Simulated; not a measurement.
Results of PBEsol+SOC (PAW) for Rb2Te (Fm-3m, No. 225, 3 atoms in the cell; start mp-441).

Settings: plane-wave cutoff 520 eV, 8×8×8 k mesh, Fermi–Dirac smearing 0.01 eV, PAW data made under PBE.

Cell (relaxed with PBEsol):

Rb2Te is taken in the cubic space group Fm-3m (No. 225), the anti-fluorite structure, Pearson symbol cF12. Conventional cell: a = b = c = 8.433 Å, α = β = γ = 90.00°. Rb on 8c has 4 Te at 3.651 Å (tetrahedral). Te on 4a has 8 Rb at 3.651 Å (cubic). (Neighbours: up to the widest gap in distance over summed covalent radii, below 1.35, at either atom; cation-cation and far metal-metal contacts left out.)
(The calculation used a cell of 3 atoms; values per cell refer to that cell.)

### Question
Give the computed band gap and smallest direct gap on the k points sampled.

### Answer

* **band gap**: 1.71 eV (indirect)
* **smallest direct gap on the k points sampled**: 1.95 eV

Computed values are for the static lattice.

Cost on a shared machine: very roughly 90 core-seconds.

A start named mp-… is a Materials Project structure, which need not be a measured phase.
